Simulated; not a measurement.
The complex O vacancy + 1 H in an ordered model of crystalline InGaZnO4 (ordered Ga and Zn layers) (the O(2) site; 1 H on the vacancy's neighbours) and its isolated parts, with the Fermi level 0.60 eV above the valence-band maximum, each in its stable bound charge state.

These are PBE, PAW (plane waves to 420 eV) values and carry that method's errors. Details: 189-site cell; 2×2×1 Γ-centred k-points; host gap 1.11 eV; charged states image-corrected; no spin–orbit coupling; energies good to tenths of an eV; flagged in the runs: for some of the defects a doubtful potential alignment, a host whose relaxation on this sampling wasn't shown to rest.

```csv
defect,charge,"E_f, elements as references (eV)"
O vacancy [the O(1) site],+2,3.05
"H interstitial started on O [started at bound to O(4), open side]",+1,-0.72
O vacancy + 1 H [started at the O(2) site; 1 H on the vacancy's neighbours],+1,2.50
```

Binding energy, the parts less the complex: 3.05 + -0.72 − (2.50) = -0.17 eV, within the error of this cell, so no clear binding. The isolated vacancy is on the O(1) site and the complex was started on O(2), so the value also holds the difference in vacancy energy between these sites. The charge changes by −2 on pairing, so the value moves with the Fermi level.
